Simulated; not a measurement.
# What biaxial strain −2.08 %, plane normal [111], relaxed out of plane does to InP

Base system: InP in the zinc blende structure (space group F-43m, No. 216; a = 5.878 Å). Axes: x, y, z lie along the cube axes.

One thing is altered: compressive biaxial strain of 2.08 % in the plane normal to [111], as in epitaxy on a mismatched substrate; the out-of-plane cell vector and the atoms relax.

Calculations: PBEsol, scalar-relativistic without spin-orbit coupling. Γ-centred 10×10×10 mesh, Fermi–Dirac width 0.05 eV.

| quantity | base | changed | shift |
|---|---|---|---|
| volume per atom | 25.39 Å³ | 24.67 Å³ | -0.72 Å³ |
| space group | F-43m (No. 216) | R3m (No. 160) | – |
| energy relative to the base (free energy F) | 0 meV/atom | +9.9 meV/atom | +9.9 meV/atom |
| pressure (mean of the normal stresses, compression positive) | 0.00 GPa | 2.04 GPa | +2.04 GPa |
| band gap | 0.57 eV | 0.61 eV | +0.04 eV |
| gap character | direct at Γ | direct at Γ | – |
| electron mass | 0.046 mₑ (at Γ) | 0.055 mₑ (at Γ) | – |
| valence-band top at Γ (three highest levels, from the VBM) | 0.00, 0.00, 0.00 eV | 0.00, 0.00, -0.26 eV | – |
| valley order (the lowest conduction-band minima on the path, energy above the VBM, named in the base's zone) | Γ 0.57 eV; L along ⟨111⟩ 1.38 eV; X along ⟨100⟩ 1.65 eV | Γ 0.61 eV; L along [1-11] 1.26 eV; X along [100] 1.46 eV; L along [111] 1.67 eV | – |
| out-of-plane strain | – | +1.32 % | – |
| ratio −ε⊥/ε∥ | – | 0.64 | – |
| mean in-plane stress (compression positive) | – | +3.1 GPa | – |

Cost of the whole job for the changed cell (relaxation, final SCF and bands): around 23 core-seconds (rough).

Masses are band curvatures over ±0.01 Å⁻¹ around the edge. No phonon test of stability was made. k-point labels follow each cell's own Brillouin zone.
